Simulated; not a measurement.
**Short convergence ladders for a (111) slab of LaRu2 (cut from a parent of space group no. 227; 12 atoms in the cell)**

```
LaRu2
1.0
    5.44721     0.00000     0.00000
    2.72361     4.71743     0.00000
    0.00000     0.00000    21.22739
La Ru
4 8
Cartesian
  0.52982   0.30589   7.00001
  3.25343   1.87837   8.11190
  3.25343   1.87837  11.44761
  5.97704   3.45084  12.55950
  5.97704   1.87837   9.77969
  4.61524   4.23708   9.77969
  5.97704   3.45084   7.55591
  7.33884   4.23708   9.77969
  3.25343   3.45084  14.22738
  4.61523   1.09213  14.22738
  0.52982   0.30589  12.00360
  1.89163   1.09213  14.22738
```

Base method: PBEsol, default PAW files made with PBE (plane waves).

Base settings: basis.ecutwfc = 420 eV; kpoints.mp_grid.grid = 3 3 1; hamiltonian.xc = pbesol; hamiltonian.pseudopotentials = {kind: paw} (the program's default PAW files); scf.occupations.method = gaussian; scf.occupations.width = 0.1 eV.

The count of work is k-points × plane waves × bands × iterations; it is no time. Core times come from one kind of shared machine, to one figure; runs under 30 s give none.

**The vacuum**

The mesh stays at the base's, so the ladder's end is converged at best in this setting alone.

Only quantities that move along the ladder and can be compared are tabulated.

```tsv
vacuum between outermost atoms (Å)	free energy less the last step's (meV/atom)	largest difference of a force vector from the last step's (eV/Å)	count of work / last
3.0	-256.98	1.446	0.19
4.0	-107.46	0.991	0.23
5.0	-39.82	0.405	0.25
6.0	-16.38	0.162	0.36
7.0	-8.65	0.081	0.35
8.0	-5.59	0.052	0.38
10.0	-3.15	0.028	0.43
12.0	-2.11	0.019	0.48
14.0	-1.50	0.013	0.57
17.0	-0.95	0.008	0.65
20.0	-0.59	0.005	0.73
25.0	-0.23	0.002	0.86
30.0	0.00	0.000	1.0
```

Smallest vacuum between outermost atoms (Å) that holds the free energy within 5 meV/atom of the last step, with all finer ones: 10.0, at 0.43 of the last step's count of work; the step before is off by 5.6 meV/atom.

Smallest vacuum between outermost atoms (Å) that holds the forces within 0.01 eV/Å of the last step, with all finer ones: 17.0; the step before is off by 0.013 eV/Å.

**The k-point mesh**

Only quantities that move along the ladder and can be compared are tabulated.

| kpoints.mp_grid.grid | free energy less the last step's (meV/atom) | largest difference of a force vector from the last step's (eV/Å) | count of work / last | core time / last (rough) |
|---|---|---|---|---|
| 2 2 1 | -56.38 | 0.270 | 0.081 | – |
| 3 3 1 | 31.28 | 0.327 | 0.11 | – |
| 4 4 1 | -5.20 | 0.051 | 0.11 | – |
| 5 5 1 | -4.42 | 0.050 | 0.15 | 0.1 |
| 6 6 1 | 3.79 | 0.026 | 0.21 | 0.2 |
| 7 7 1 | -1.10 | 0.022 | 0.24 | 0.2 |
| 8 8 1 | -0.91 | 0.011 | 0.30 | 0.3 |
| 10 10 1 | -0.40 | 0.008 | 0.42 | 0.4 |
| 11 11 1 | -0.34 | 0.004 | 0.43 | 0.4 |
| 13 13 1 | -0.21 | 0.004 | 0.62 | 0.6 |
| 15 15 1 | 0.09 | 0.001 | 0.73 | 0.7 |
| 18 18 1 | 0.00 | 0.000 | 1.0 | 1 |

Coarsest kpoints.mp_grid.grid that holds the free energy within 2 meV/atom of the last step, with all finer ones: 7 7 1, at 0.24 of the last step's count of work and about 0.2 of the last step's time; the step before is off by 3.8 meV/atom.

Coarsest kpoints.mp_grid.grid that holds the forces within 0.02 eV/Å of the last step, with all finer ones: 8 8 1, at 0.30 of the last step's count of work and about 0.3 of the last step's time; the step before is off by 0.022 eV/Å.

On the base run: the starting cell comes from a database of computed structures (which also holds hypothetical and non-ambient phases and stackings), without a prior relaxation at this level. The slab is cut from that crystal, and its faces are unrelaxed. Its lattice was rescaled by up to half a per cent. Spin polarisation is off. The two faces of this cut differ, and no dipole correction was used. In the base run, forces exceed 1 eV/Å. Without a gap this mesh is coarse (it stands for a supercell whose shortest in-plane vector is 16 Å).

Left out of this page: 1 run of the series outside the window shown, repeating another row's setting, or not comparable.

Keys are those of the program.
